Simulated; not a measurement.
Amorphous silicon nitride (Si$_{36}$N$_{48}$), 84 atoms at 2.82 g/cm³, one PBE-relaxed geometry, zone centre. Methods: PBE, scalar-relativistic without spin-orbit coupling; HSE06, scalar-relativistic without spin-orbit coupling. Plane waves to 420 eV (r2SCAN 500 eV); exact exchange is cut at the cell's faces. At PBE the levels at the filled edge of the gap are localised (band-tail or defect states). The higher rungs were started with moments on some atoms, which died out.

It comes from a melt-quench run on a machine-learned potential (CHGNet), relaxed afterwards by DFT. N atoms were pushed apart under 1.9 Å during the dynamics, to hinder bonds among them. It is the lowest in DFT energy of 2 quenches. It is a model cell: composition and starting density were chosen by hand, and all elements were melted together. No dispersion term was used. Its density started from a set value of 2.72 and ended at 2.82 g/cm³. Cooling (nominally 150 K/ps over its main leg) ran many orders faster than in experiment, which tends to leave more defects and strain. One small periodic cell is one sample of the glass; other quenches scatter about these values. The volume was free in the relaxation, at fixed shape. Stress components on the final sampling reach 6.8 GPa.

The relaxation ran on the zone centre alone. At PBE the level gap is 2.72 eV on a 2×2×2 Γ-centred mesh, and the spacing at the zone centre alone 2.80 eV.

**Question.** What zone-centre spacing does HSE06 give, roughly?

**Answer.** 4.08 eV (+1.29 eV against PBE).

The highest filled and the lowest empty state spread over these numbers of atoms (participation numbers): PBE: 8.0 and 35.8; HSE06: 3.9 and 33.5.
